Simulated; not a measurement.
The parent structure is Mg2Sn (space group Fm-3m, No. 225; a = 6.818 Å; relaxed with 0.1 eV smearing). Axes: x, y, z lie along the cube axes.

Level of theory: PBE, PAW, 420 eV (no SOC), earlier PAW set.

Now apply this change: the cell is compressed by 2.13 % along x with no lateral relaxation, atoms relaxed at fixed cell.

### Question
Predict the stress tensor and what it implies for the stiffness.

### Answer
Stress of the strained cell less that of the base (GPa, compression positive):
```
    1.6     0.0     0.0
    0.0     0.6     0.0
    0.0     0.0     0.6
```

Then −Δσ_ii/ε with ε = -0.0213 gives secant stiffness values (nonlinear terms included at this strain): C11 ≈ 73 GPa, C12 ≈ 28 GPa and C13 ≈ 28 GPa.

Stability against distortions was not tested.
